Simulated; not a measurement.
# Step by step: energy change on adding I to slab B from I (Cmce)

This concerns the energy change on adding I to slab B from I (Cmce). Reaction: cell B + I (Cmce) → cell A. A negative value means that the right-hand side lies lower.

A: a slab of Pt (fcc, Fm-3m) cut along (111), 16 atoms, hexagonal cell of 4.81 Å (20.1 Å²), symmetry P31m, 11.3 Å thick under 16 Å of vacuum, in-plane vectors held at the crystal's; planes from bottom to top: Pt3 × 5 | I, its two faces unlike (dipole correction applied); added, foreign or displaced atoms, above the top plane: I bound to 3 Pt at 2.74 Å; against B it holds I more, on a cell with three atoms a plane. Spin state of A with PBE: run without spin.

B: a slab of Pt (fcc, Fm-3m) cut along (111), 15 atoms, hexagonal cell of 4.81 Å (20.1 Å²), symmetry P-3m1, 9.1 Å thick under 16 Å of vacuum, in-plane vectors held at the crystal's; planes from bottom to top: Pt3 × 5; all atoms within 0.5 Å of the crystal's sites, so no reconstruction; spin state with PBE: run without spin.

Setting: static, neutral cells (PAW) whose structures rest at the PBE+D3(BJ) level. The program runs with its default PAW set. Other levels take these structures. The lattices are those relaxed with PBE+D3(BJ), so at other levels the solids can be strained, which adds to the spread. Spin-orbit coupling is left out. Cell A has symmetry P31m and got no random move, so less symmetric positions, which may lie lower, weren't tried.

Total energies of the cells in eV, at zero smearing width. They compare only within one column; the weights balance every element.

| cell | atoms | weight | PBE+D3(BJ) | RPBE |
|---|---|---|---|---|
| A: Pt(111) slab with I | 16 | +1 | -195365.40206 | -195571.51412 |
| B: Pt(111) slab | 15 | −1 | -187850.72243 | -188048.54760 |
| I (Cmce) | 4 | −1/4 | -30052.80159 | -30087.79593 |

PBE+D3(BJ): (-195365.40206) − (-187850.72243) − 1/4 × (-30052.80159) = -1.479 eV.

RPBE: (-195571.51412) − (-188048.54760) − 1/4 × (-30087.79593) = -1.018 eV.

What follows from the PBE+D3(BJ) value: Per mole of the reaction as written, -1.479 eV × 96.485 = -142.7 kJ.
